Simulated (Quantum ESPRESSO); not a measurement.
One base run on V₂MoS₄ (Cm, 7 atoms in the cell) and variants with one or two settings moved

```
V2MoS4
1.0
    6.37936    -1.62237     0.00000
    6.37936     1.62237     0.00000
   -2.51399     0.00000     5.38549
V Mo S
2 1 4
Direct
  0.99917   0.99917   0.99522
  0.25742   0.25742   0.31974
  0.74193   0.74193   0.68684
  0.10628   0.10628   0.43906
  0.89179   0.89179   0.54773
  0.63976   0.63976   0.98216
  0.36366   0.36366   0.02924
```
Moments meant for the start (each program seeds them in its own way; μB, in the order of the atoms V V Mo S S S S): 2.0 2.0 0.0 0.0 0.0 0.0 0.0.

Base run A: LDA (PZ), GBRV 1.5 ultrasoft (LDA) pseudopotentials (Quantum ESPRESSO 7.5), self-consistent single point.

Its settings: ecutwfc = 50 Ry; ecutrho = 400 Ry; occupations = smearing; smearing = marzari-vanderbilt; degauss = 0.0073499 Ry; nspin = 2; potentials = {V: v_lda_v1.4.uspp.F.UPF, Mo: mo_lda_v1.uspp.F.UPF, S: s_lda_v1.4.uspp.F.UPF}; K_POINTS = automatic 7 7 4 0 0 0; conv_thr = 1e-10 Ry; mixing_beta = 0.4.

The starting cell comes from a database of computed structures (which also holds hypothetical and non-ambient phases and stackings), without a prior relaxation at this level. The cell has two V atoms: run A starts their moments parallel and ends with them parallel but unequal (1.34 and 0.26 μB). In the base run, with a pressure of about -10 GPa the cell is away from its equilibrium volume at this level.

ΔF is the free energy per atom less that of run A. A dash stands where there is no value to compare (another energy zero or no entropy term, no result, no spin, no clean gap, or a mesh too coarse for one). 

Run A gave: pressure (GPa) -10.39; largest force (eV/Å) 0.483; size of the net moment (μB/atom) 0.29; ending converged.

Runs:
- B: lattice scaled by 0.97; ecutwfc: 50 Ry → 30 Ry; ecutrho: 400 Ry → 240 Ry
- C: opposed starting moments (2 -2 -2 0 0 0 0 μB), with the same V file under two labels so that the two V atoms can start differently (ΔF not listed); pseudopotentials: {V: v_lda_v1.4.uspp.F.UPF, Mo: mo_lda_v1.uspp.F.UPF, S: s_lda_v1.4.uspp.F.UPF} → {V1: v_lda_v1.4.uspp.F.UPF, V2: v_lda_v1.4.uspp.F.UPF, Mo: mo_lda_v1.uspp.F.UPF, S: s_lda_v1.4.uspp.F.UPF}
- D: conv_thr: 1e-10 Ry → 0.00073 Ry
- E: ecutwfc: 50 Ry → 40 Ry; ecutrho: 400 Ry → 320 Ry

Task: What does run D change against A?

Result: The free energy is nearly the same (within 1 meV/atom), the pressure goes from -10.39 to -11.40 GPa, the largest force moves little (0.483 to 0.482 eV/Å) and the size of the net moment moves little (0.29 to 0.30 μB/atom).

Task: What does run E change against A?

Result: The free energy rises by 2.4 meV/atom, the pressure moves little (-10.39 to -10.37 GPa), the largest force stays at 0.483 eV/Å and the size of the net moment stays at 0.29 μB/atom.

Task: What does run B change against A?

Result: The run ended unconverged after 100 iterations.

```json
[
 {"run": "A", "ΔF (meV/atom)": "0.00", "pressure (GPa)": "-10.39", "largest force (eV/Å)": "0.483", "size of the net moment (μB/atom)": "0.29", "ending": "converged"},
 {"run": "B", "ΔF (meV/atom)": "–", "pressure (GPa)": "–", "largest force (eV/Å)": "–", "size of the net moment (μB/atom)": "–", "ending": "not converged"},
 {"run": "C", "ΔF (meV/atom)": "–", "pressure (GPa)": "-10.39", "largest force (eV/Å)": "0.483", "size of the net moment (μB/atom)": "0.29", "ending": "converged"},
 {"run": "D", "ΔF (meV/atom)": "0.48", "pressure (GPa)": "-11.40", "largest force (eV/Å)": "0.482", "size of the net moment (μB/atom)": "0.30", "ending": "converged"},
 {"run": "E", "ΔF (meV/atom)": "2.4", "pressure (GPa)": "-10.37", "largest force (eV/Å)": "0.483", "size of the net moment (μB/atom)": "0.29", "ending": "converged"}
]
```
